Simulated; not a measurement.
This concerns the reaction energy. Reaction: KC8 (P6/mmm) + 8 C (graphite) → KC16 (Cm). A negative value means that the right-hand side lies lower.

KC16 (Cm), 17 atoms in the cell; this is a structure built by hand that this text hasn't matched to a measured one, k-point mesh 8×8×4 on the run's own vectors.
```yaml
crystal:
  lattice:
    - [-4.28878, 2.47605, -0.00306]
    - [-4.28878, -2.47605, -0.00306]
    - [-1.42349, 0.00000, 8.72010]
  atoms:
    - { symbol: C, position: [0.99901, 0.99901, 0.99641] }
    - { symbol: C, position: [0.16543, 0.16543, 0.99743] }
    - { symbol: C, position: [0.89831, 0.89831, 0.60932] }
    - { symbol: C, position: [0.06508, 0.06508, 0.60823] }
    - { symbol: C, position: [0.99901, 0.49872, 0.99643] }
    - { symbol: C, position: [0.16577, 0.66549, 0.99645] }
    - { symbol: C, position: [0.89831, 0.39802, 0.60936] }
    - { symbol: C, position: [0.06508, 0.56481, 0.60931] }
    - { symbol: C, position: [0.49872, 0.99901, 0.99643] }
    - { symbol: C, position: [0.66549, 0.16577, 0.99645] }
    - { symbol: C, position: [0.39802, 0.89831, 0.60936] }
    - { symbol: C, position: [0.56481, 0.06508, 0.60931] }
    - { symbol: C, position: [0.49873, 0.49873, 0.99755] }
    - { symbol: C, position: [0.66550, 0.66550, 0.99640] }
    - { symbol: C, position: [0.39838, 0.39838, 0.60835] }
    - { symbol: C, position: [0.56478, 0.56478, 0.60943] }
    - { symbol: K, position: [0.78290, 0.78290, 0.30293] }
```

KC8 (P6/mmm), 9 atoms in the cell; this is a structure built by hand that this text hasn't matched to a measured one, k-point mesh 8×8×8 on the run's own vectors.
```xyz
9
Lattice="0.0000 2.4853 4.3046 0.0000 2.4853 -4.3046 -5.2512 0.0000 0.0000" Properties=species:S:1:pos:R:3 pbc="T T T"
C      0.0000     0.0000    -0.0124
C      0.0000     2.4853    -2.8842
C      0.0000     1.2408     2.1368
C      0.0000     3.7261    -0.7309
C      0.0000     3.7297     2.1368
C      0.0000     1.2445    -0.7309
C      0.0000     2.4853    -0.0145
C      0.0000     2.4853     1.4183
K     -2.6256     2.4853     2.8553
```

C (graphite, P6₃/mmc), 4 atoms in the cell, k-point mesh 18×18×6 on the run's own vectors. Conventional cell: a = 2.4650 Å, b = 2.4650 Å, c = 6.7419 Å, α = 90.00°, β = 90.00°, γ = 120.00°.

All numbers come from an electronic-structure code, plane waves with PAW, the program's default PAW set, cutoff 420 eV, 500 eV for r2SCAN. The structures are at rest with PBE+D3(BJ); other levels are single points on them. Neutral cells; Fermi-Dirac smearing of at most 0.05 eV in the solids, energies taken to zero width. The lattices are those relaxed with PBE+D3(BJ), so at other levels the solids can be strained, which adds to the spread. Larger cells are relaxed on a coarser mesh till forces fall under 0.03 eV/Å, which some starts already meet. A dispersion term (D3(BJ), or D4 for r2SCAN) was computed beside these levels and is taken off wherever the name lacks it. Nuclei at rest; no vibrational terms. The structures are the rest points that the relaxations reached, not proven lowest.

### Question
Estimate the value that PBE+D3(BJ) returns for this input.

### Answer
0.14 eV, for KC8 (P6/mmm) + 8 C (graphite) → KC16 (Cm).

### Question
How does the value move with the functional?

### Answer
| Functional | value (eV) | less PBE+D3(BJ) |
|---|---|---|
| PBE | -0.13 | -0.27 |
| r2SCAN+D4 | -0.04 | -0.18 |

The levels shown span 0.27 eV, from PBE (-0.13) to PBE+D3(BJ) (0.14). They disagree on the sign.
